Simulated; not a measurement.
# The (101) surface of rutile IrO2 in its 1x1 cell (cut with top plane 2 Ir, bottom plane 2 Ir), outermost plane spacing 0.80 Å in the ideal cut (one of several cuts of this face), with 2 Ir a cell over the bulk's ratio

Calculation: PBE (plane waves to 420 eV, PAW).

Slab: 26 atoms, Ir10O16, 10.4 Å thick at the start (thin: gaps and levels are the slab's own); k 8x7x1, smearing 0.1 eV, dipole-corrected; all atoms relaxed, by up to 1.57 Å, which rebuilds both faces: O ends outermost, above the Ir that began on top (the energy released is for the whole slab, both faces); start symmetry kept, larger cells not searched; no spin, no spin-orbit, no U.

```
Item                                                 Result
-----------------------------  ----------------------------
work function of the top face                       5.57 eV
energy released by relaxation                       9.01 eV
cost                           very roughly 40 core-minutes
```
